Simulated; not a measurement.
Given:

Host crystal: corundum, with a band gap (PBE, scalar-relativistic without spin-orbit coupling).

End structure of Cl on the 1x1 (01-12) surface of corundum (cut with top plane 2 O), one in a 1x1 cell, started at the site 'hollow Al':

```yaml
crystal:
  lattice:
    - [4.80875, 0.00000, 0.00000]
    - [0.00000, 5.18160, 0.00000]
    - [0.00000, 0.00000, 28.50000]
  atoms:
    - { symbol: O, position: [0.66121, 0.85316, 0.34045] }
    - { symbol: O, position: [0.83879, 0.35316, 0.34045] }
    - { symbol: Al, position: [0.52978, 0.17852, 0.35498] }
    - { symbol: Al, position: [0.97022, 0.67852, 0.35498] }
    - { symbol: O, position: [0.30391, 0.46648, 0.37285] }
    - { symbol: O, position: [0.19609, 0.96648, 0.37285] }
    - { symbol: Al, position: [0.49610, 0.74747, 0.40016] }
    - { symbol: Al, position: [0.00390, 0.24747, 0.40016] }
    - { symbol: O, position: [0.65437, 0.10379, 0.41619] }
    - { symbol: O, position: [0.84563, 0.60379, 0.41619] }
    - { symbol: O, position: [0.15549, 0.26503, 0.46146] }
    - { symbol: O, position: [0.34451, 0.76503, 0.46146] }
    - { symbol: Al, position: [0.99943, 0.61482, 0.47534] }
    - { symbol: Al, position: [0.50057, 0.11482, 0.47534] }
    - { symbol: O, position: [0.80537, 0.89621, 0.50014] }
    - { symbol: O, position: [0.69455, 0.39648, 0.50032] }
    - { symbol: Al, position: [0.99984, 0.17673, 0.52526] }
    - { symbol: Al, position: [0.49931, 0.67793, 0.52463] }
    - { symbol: O, position: [0.15529, 0.52673, 0.53819] }
    - { symbol: O, position: [0.34622, 0.02717, 0.53807] }
    - { symbol: O, position: [0.65613, 0.69347, 0.58437] }
    - { symbol: O, position: [0.84881, 0.19004, 0.58486] }
    - { symbol: Al, position: [0.50230, 0.04742, 0.59858] }
    - { symbol: Al, position: [0.00096, 0.53839, 0.59957] }
    - { symbol: O, position: [0.30609, 0.32519, 0.62536] }
    - { symbol: O, position: [0.19848, 0.81982, 0.62577] }
    - { symbol: Al, position: [0.51696, 0.60842, 0.64468] }
    - { symbol: Al, position: [0.99820, 0.11686, 0.65273] }
    - { symbol: O, position: [0.66417, 0.93754, 0.65944] }
    - { symbol: O, position: [0.83200, 0.44209, 0.65915] }
    - { symbol: Cl, position: [0.24922, 0.06672, 0.72072] }
```

Slab: 31 atoms, 9.1 Å thick at the start under the adsorbate (thin: gaps and levels are the slab's own); k 4x4x1, smearing 0.01 eV, dipole-corrected; single point; no symmetry held, on the structure that PBE left; spin-polarised, ending with about 1.0 μB a cell; orders that need a larger cell were not tried, no spin-orbit, no U, no dispersion correction. The program's check for a lower electronic state was not made. At the end it is bonded to Al. In PBE it is, or lies within 0.03 eV of, the lowest of the starts that converged; the order may differ at this level.

A negative adsorption energy means that the adsorbate is more stable on the surface than in its reference.

Q: What change of the step from the bottom to the top vacuum level, against the clean slab does the program with r2SCAN, at the PBE geometry and the start's symmetry give?

A: 1.08 eV

Q: What gap of the slab on its k-mesh does r2SCAN, at the PBE geometry and the start's symmetry give?

A: 0.35 eV

Q: What is the computed adsorption energy against ½ Cl2(g) at the same level (r2SCAN, at the PBE geometry and the start's symmetry)?

A: -0.068 eV

Q: Predict the highest filled level below the top vacuum level from r2SCAN, at the PBE geometry and the start's symmetry.

A: 7.70 eV
